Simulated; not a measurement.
## Amorphous Zr₄₀O₇₈

A CHGNet melt-quench gave the starting glass, which DFT then relaxed. O atoms were pushed apart under 1.9 Å during the dynamics, to hinder bonds among them. The hot cell started wider than the set density and was brought back towards it in steps. It is the lowest in DFT energy of 4 quenches. It is a model cell: composition and starting density were chosen by hand, and all elements were melted together. No dispersion term was used.

Methods: PBE, scalar-relativistic without spin-orbit coupling; r2SCAN, scalar-relativistic without spin-orbit coupling; HSE06, scalar-relativistic without spin-orbit coupling. Geometry, pressure, stress and energy are those of the PBE run. Its sampling: a 2×2×2 Γ-centred mesh; Fermi-Dirac width 0.02 eV; no spin polarisation. Other functionals are single points at the zone centre (r2SCAN at 500 eV; exact exchange cut at the cell's faces), free to take moments where seeds were set. The usual formal charges leave 4 electrons over, so the level spacing at the Fermi energy parts defect or band states and needn't be the band gap. At PBE the levels at the filled edge of the gap are localised (band-tail or defect states), and the nearest spread-out levels lie 3.8 eV apart at the zone centre.

* **Number of atoms in the cell**: 118
* **Density (volume relaxed, without dispersion)**: 5.63 g/cm³
* **Volume per atom**: 82.5 bohr³
* **Pressure on a 2×2×2 Γ-centred mesh**: -0.6 kbar
* **Largest force and stress component on that mesh (the relaxation ran on the zone centre alone)**: 0.06 eV/Å and 0.1 GPa
* **Energy relative to monoclinic ZrO2 + Zr3O (R-3c) (lowest mix at this level among the phases computed, not always the ambient ones)**: 0.162 eV/atom
* **Level spacing at the Fermi energy on a 2×2×2 Γ-centred mesh (PBE)**: 0.59 eV
* **Level spacing at the Fermi energy at the zone centre (PBE)**: 0.63 eV
* **Level spacing at the Fermi energy at the zone centre (r2SCAN)**: 0.74 eV
* **Level spacing at the Fermi energy at the zone centre (HSE06)**: 1.17 eV

Cut-offs for bonds: Zr-Zr 3.41 Å, Zr-O 2.78 Å, O-O 1.58 Å. Two cations that share two anions don't count as bonded, nor two that share one unless they lie closer than Zr-Zr 3.32 Å.

```yaml
Mean coordination of Zr by anions: 6.85 (12 with 6, 22 with 7, 6 with 8); 4 close contacts or bonds to cations besides
Mean coordination of O: 3.51 (2 with 2, 36 with 3, 38 with 4, 2 with 5)
Mean Zr-O bond: 2.200 Å (spread 0.141 Å, 274 counted)
Mean Zr-Zr close contact: 3.184 Å (spread 0.073 Å, 2 counted)
```

Its density started from a set value of 5.70 g/cm³. Cooling (nominally 240 K/ps over its main leg) ran many orders faster than in experiment, which tends to leave more defects and strain. A cell of this size samples the disorder only roughly. Volume and shape were free in the relaxation.
